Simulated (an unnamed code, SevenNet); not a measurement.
**MgCO₃ (R-3c, No. 167): properties by level of theory**

```json
[
 {"level (code)": "SevenNet-l3i5 (SevenNet)", "equilibrium lattice constant a (Å)": "4.691", "lattice parameter c (Å)": "15.171"},
 {"level (code)": "LDA (unnamed code)", "equilibrium lattice constant a (Å)": "4.598", "lattice parameter c (Å)": "14.594"},
 {"level (code)": "PBE0 (unnamed code)", "equilibrium lattice constant a (Å)": "?", "lattice parameter c (Å)": "?"}
]
```

Problem. What belongs in the gaps?

Solution. 
- PBE0 (unnamed code), equilibrium lattice constant a (Å): 4.633
- PBE0 (unnamed code), lattice parameter c (Å): 15.049

The unnamed code's density-functional and Hartree–Fock values are scalar-relativistic unless marked +SOC, with PAW data made under PBE.
